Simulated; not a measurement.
CdSe under load (space group P6_3mc), PBE with spin-orbit coupling, rigid bands. Condition of this run: uniaxial stress along c of 2.8 GPa (compression positive) (the target of the relaxation). Band gap 0.55 eV, N_c = 4.92e17 cm⁻³ and N_v = 1.03e19 cm⁻³ at 300 K, conductivity masses along z (a = (4.38, 0.00, 0.00) Å; b = (-2.19, 3.79, 0.00) Å; c = (0.00, 0.00, 6.64) Å) of 0.0725 mₑ (electrons) and 0.255 mₑ (holes). Take k_BT = 0.02585 eV.

### Question
Find the intrinsic carrier density and the intrinsic Fermi level.

### Answer
n_i = √(N_c N_v) exp(−E_g/2k_BT) = 2.25e18 × exp(−10.64) = 5.4e13 cm⁻³. The level lies (k_BT/2) ln(N_v/N_c) = 39 meV from mid-gap (positive towards the conduction band). Each 0.1 eV added to the gap lowers n_i by a factor of 6.9.

### Question
What thermal injection velocity √(2k_BT/πm) limits a ballistic channel along the direction named?

### Answer
2.00e7 cm/s for electrons and 1.07e7 cm/s for holes, a ratio of √(m_h/m_e) = 1.88, for dilute carriers.

Rigid bands with the computed gap; masses take one relaxation time for all states. Geometry: cell and atoms relaxed with PBEsol.
